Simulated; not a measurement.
Point defect C interstitial started as a split pair with N in metastable zinc-blende GaN

These are PBE, PAW (plane waves to 420 eV) values and carry that method's errors. A 2×2×2 supercell of 64 sites was used; the energies come from a 2×2×2 shifted sampling of its zone. Site at the start: split with N. Energies of charged states are corrected for periodic images (point charge plus alignment at distant sites). Dielectric constants: PBE linear response of the host. Host gap at this level: 1.54 eV. A cell of this size leaves errors of a few tenths of an eV. PBE underestimates the host's gap, which shifts levels and can delocalise carriers. Spin–orbit coupling is left out. Each state is the lowest found from its start.

The name describes the start; the neighbours show where the added atom ended.

```tsv
charge	moment (μB)	largest move off a lattice site (Å)	neighbours of the added atom at the end (Å)	image correction with alignment (eV)	above the lowest spin state (eV)
+2	not spin-polarised	0.41	N 1.19, Ga 2.10, Ga 2.10, Ga 2.74, Ga 2.74	0.95	0.00
+1	1.0	0.37	N 1.24, Ga 1.99, Ga 1.99, Ga 2.66, Ga 2.66	0.31	0.00
0*	2.0	0.31	N 1.32, Ga 1.93, Ga 1.93, Ga 2.61, Ga 2.62	–	0.00
0*	not spin-polarised	0.31	N 1.30, Ga 1.94, Ga 1.94, Ga 2.57, Ga 2.58	–	0.03
−1†	1.0	0.28	N 1.38, Ga 1.88, Ga 1.90, Ga 2.53, Ga 2.57	0.06	0.00
```

* At this level the carrier isn't localised at the defect: at charge 0 electrons occupy the conduction band. Such a state is shallow or no state of the defect, and this cell gives it no level.

† Not settled in this cell, so no level is given: charge −1: level within 0.1 eV of a band edge or past it.

Transition levels above the valence-band maximum: ε(+2/+1) = 0.93 eV. On the lower envelope of the bound states, inside the gap: (+2/+1) at 0.93 eV.

Flagged in the runs: a strain field that reaches the edge of the cell.
